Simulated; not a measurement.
A geometry from early in the relaxation of a constructed model of the (100) surface of fcc Ag, a pseudomorphic layer of Ti in the host's stacking (bottom of the slab: a bare face, its two planes held).

```xyz
7
Lattice="2.9334 0.0000 0.0000 0.0000 2.9334 0.0000 0.0000 0.0000 29.0000" Properties=species:S:1:pos:R:3 pbc="T T T"
Ag     1.4667     1.4667     8.1159
Ag     0.0000     0.0000    10.1901
Ag     1.4667     1.4667    12.2643
Ag     0.0000     0.0000    14.3385
Ag     1.4667     1.4667    16.4127
Ag     0.0000     0.0000    18.4869
Ti     1.4667     1.4667    20.8841
```

Slab: 7 atoms, 12.8 Å thick at the start; k 13x13x1, smearing 0.1 eV, dipole-corrected; one frame; symmetry of the start imposed; no spin, no spin-orbit, no U.

Which of the free atoms feel forces over three tenths of the largest in PBE, and what are they? Held atoms (counted from 1): 1, 2.



```csv
atom,Fx (eV/Å),Fy,Fz
Ag6,0.00,0.00,0.79
Ti7,0.00,0.00,-0.78
```
